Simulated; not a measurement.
Input for cBN(111), H below, bare-slab alone, frozen as in the stack:

Input:
```yaml
crystal:
  lattice:
    - [2.546726474, 0.0, 0.0]
    - [-1.273363237, 2.205529823, 0.0]
    - [0.0, 0.0, 32.593]
  atoms:
    - { symbol: N, position: [0.333333333, 0.666666667, 0.310727118] }
    - { symbol: B, position: [0.666666667, 0.333333333, 0.326653697] }
    - { symbol: N, position: [0.666666667, 0.333333333, 0.373716322] }
    - { symbol: B, position: [0.0, 0.0, 0.390524621] }
    - { symbol: N, position: [0.0, 0.0, 0.437557936] }
    - { symbol: B, position: [0.333333333, 0.666666667, 0.455349232] }
    - { symbol: H, position: [0.333333333, 0.666666667, 0.278766332] }
  symmetry: { detect: true }
basis:
  ecutwfc: 500
  ecutrho_ratio: 4
  xc_grid: 4
kpoints:
  mp_grid: { grid: [18, 18, 1] }
hamiltonian:
  xc: r2scan
  dispersion: none
  pseudopotentials: { kind: paw }
scf:
  n_extra_bands: 13
  occupations: { method: fermi_dirac, width: 0.05 }
  convergence: { dr2_threshold: 0.000000001 }
output:
  eigenvalues: true
efield:
  axis: 3
  dipole_correction: true
```

All values below come from r2SCAN (plane waves to 500 eV, PAW). Scalar-relativistic, without spin–orbit coupling. Its k-point mesh 18×18×1, Fermi–Dirac width 0.05 eV. A dipole correction is on.

### Question
Write the closing report of this run, without the band table and long remarks, to eight decimals at most.

### Answer
```
SCF converged after 17 iterations
an eigenvalue changed by more than its tolerance at an iteration that met the thresholds in force, so the SCF went on 2 times, its first undamped step at …
Free energy (F): -1644.621407 eV
Harris-Foulkes:  -1644.621407 eV  (|F-HF|=4.96e-10)
Internal energy: -1644.605301 eV  (E = F + TS)
E sigma→0 (E₀):  -1644.613354 eV
Entropy (-TS):   -0.016106 eV (-2.301 meV/atom)
Fermi energy:    -0.483932 eV
Dipole field:    D = -0.078490 V/Å  (p = -0.079409 e·Å, saw-weighted, corrected)
Work function:   Φ+ = 5.8843 eV   Φ− = 3.3261 eV
Levels:          The Fermi level and band energies are counted from a zero that moves with the ramp; work functions are not
--- Per-component energies (eV) ---
  E_band       = -310.226350
  E_kinetic    = 566.850516
  E_local      = -35873.140387  (includes V_loc(G=0)·N_el)
  E_nonlocal   = 169.623437
  E_hartree    = 17633.016606
  E_xc         = -282.766681
  E_vxc        = -392.119389  (∫ρ·V_xc dr)
  E_paw        = -628.830604  (= ΣΔE_a)
  E_vpaw       = -70.015282  (= ΣTr[D̂ρ^β])
  E_aug_tail   = -0.000386  (compensation charges beyond the density's cutoff)
  E_vtau       = 21.949516  (kinetic-family band-sum trace: ∫τ·v_τ [+ j·A + Jᵃ·Aᵃ] dr)
  E_efield     = 0.003116  (sawtooth field / dipole correction)
  E_vefield    = 0.594397  (∫n·V_field dr)
  E_ewald      = 16770.783103
  E_core_change = -0.144020  (= ΣΔE_core)
  E_smearing   = -0.016106  (= −TS)
  E_closure    = 0.000000  (closes the sum)
  Σ components = -1644.621407   (vs F -1644.621407, Δ=0.00e0)
```

Cost: very roughly 60 core-seconds.
